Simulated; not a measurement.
**Pressure series in BN**

Take BN in the h-BN type structure (space group P6_3/mmc, No. 194; a = 2.506 Å, c = 6.615 Å) as the base.

Cell and atoms are relaxed at each pressure.

Levels (PAW): PBE-D3(BJ) (420 eV, no spin-orbit coupling); PBEsol-D3(BJ) (420 eV, scalar-relativistic without spin-orbit coupling).

The base cell above is that of PBE-D3(BJ); each level relaxes its own structures.

| case | volume per atom, PBE-D3(BJ) | volume per atom, PBEsol-D3(BJ) |
|---|---|---|
| P = −1 GPa | 9.43 Å³ | 9.02 Å³ |
| P = 1.8 GPa | 8.56 Å³ | 8.30 Å³ |
| P = 4.2 GPa | 8.18 Å³ | 7.96 Å³ |
| P = 9 GPa | 7.70 Å³ | 7.50 Å³ |
| P = 18 GPa | 7.12 Å³ | 6.96 Å³ |
| P = 30 GPa | 6.63 Å³ | 6.50 Å³ |
| P = 45 GPa | 6.24 Å³ | 6.13 Å³ |
| P = 60 GPa | 5.94 Å³ | 5.80 Å³ |

PBE-D3(BJ) lies above PBEsol-D3(BJ) in every row, by about 0.1 Å³ to 0.4 Å³. They put the cases in the same order.

Each relaxation kept the symmetry of its starting cell; stability was not tested. The cell may lie outside the range where this phase exists.
